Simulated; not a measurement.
For LaBr3 (P6₃/m, No. 176), PBEsol-D3(BJ) (plane waves, PAW) gives:

```
Property                          Value
------------------------------  -------
equilibrium lattice constant a  7.733 Å
c axis length                   4.439 Å
```

Q: What does PBE0 (PAW) give for the same quantities?

A: 
- lattice constant a: 8.067 Å (grows by 4.3 %)
- lattice parameter c: 4.506 Å (rises by 1.5 %)

Changes are worked out from the printed values.

Unless a cell is named, each level is at its own relaxed cell (PBEsol-D3(BJ) 28.73, PBE0 31.74 Å³/atom).

The program's density-functional and Hartree–Fock values are scalar-relativistic unless marked +SOC, with PAW data made under PBE.
